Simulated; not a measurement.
**OH on the 1x1 (100) surface of monoclinic HfO2 (cut with top plane 2 O), one in a 1x1 cell, started at the site 'hollow O-O-O over O at depth 6.8 Å'**

Host crystal: monoclinic HfO2, with a band gap (PBE, scalar-relativistic without spin-orbit coupling).

All values below come from PBE (plane waves to 420 eV, PAW).

Model: 26-atom slab, 9.3 Å thick at the start under the adsorbate (thin: gaps and levels are the slab's own), 4x4x1 mesh, Fermi-Dirac 0.01 eV, dipole correction, 12 atoms held, the rest relaxed; no symmetry held; spin-polarised, ending with about 1.0 μB a cell, a value that depends on the mesh; orders that need a larger cell were not tried, no spin-orbit, no U, no dispersion correction. The slab shows no gap over 0.04 eV on its mesh. At the end it is bonded to Hf. In PBE it is, or lies within 0.03 eV of, the lowest of the starts that converged.

| Item | Result |
|---|---|
| adsorption energy against H2O(g) − ½ H2(g) | 1.39 eV |
| work function of the top face | 6.84 eV |
| change of the step from the bottom to the top vacuum level, against the clean slab | -0.39 eV |
| energy released by relaxation | 0.87 eV |
| height of the binding atom over the mean of the host atoms within 0.3 Å of the top one | 0.497 Å |
| nearest host atoms of the binding atom | Hf at 2.00 Å, O at 2.68 Å, O at 2.70 Å |
| largest move of a host atom | 0.33 Å |
| caution | the clean host was not checked against rearrangement in a larger or rattled cell |
| cost | about 90 core-minutes (a rough figure) |

A negative adsorption energy means that the adsorbate is more stable on the surface than in its reference.
